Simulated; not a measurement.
Functionals compared on OH on monolayer 1H MoS2, one in a 3x3 cell, started at the site 'over Mo at depth 1.6 Å', in the program (plane waves, PAW). The structure was relaxed with PBE; the other rows are single points on it, each with its references at the same level. Cutoff 420 eV (500 eV for r2SCAN). The points keep PBE's geometry, so the relaxation of a polaron and the settling of charge on one site are left out.

Slab: 29 atoms; k 2x2x1, smearing 0.01 eV, dipole-corrected; 1 atoms held, the rest relaxed; no symmetry held; spin-polarised, ending with about 1.0 μB a cell; orders that need a larger cell were not tried, no spin-orbit, no U, no dispersion correction. At the end it is bonded to S. In PBE it is, or lies within 0.03 eV of, the lowest of the starts that converged. These notes are the PBE run's. RPBE: The program's check for a lower electronic state was not made. r2SCAN: The program's check for a lower electronic state was not made. Adsorption energies are against H2O(g) − ½ H2(g). A negative adsorption energy means that the adsorbate is more stable on the surface than in its reference.

```
functional  adsorption energy (eV)  magnetic moment of the cell (μB)  rough cost of the single point
----------  ----------------------  --------------------------------  ------------------------------
PBE                           2.48                              1.00                               –
RPBE                           ___                              1.00   around 3 core-minutes (rough)
r2SCAN                        2.53                              1.00     very roughly 7 core-minutes
```

Question: What belongs in the gaps?

Answer: 
- RPBE, adsorption energy (eV): 2.59

The program is a code for electronic structure.
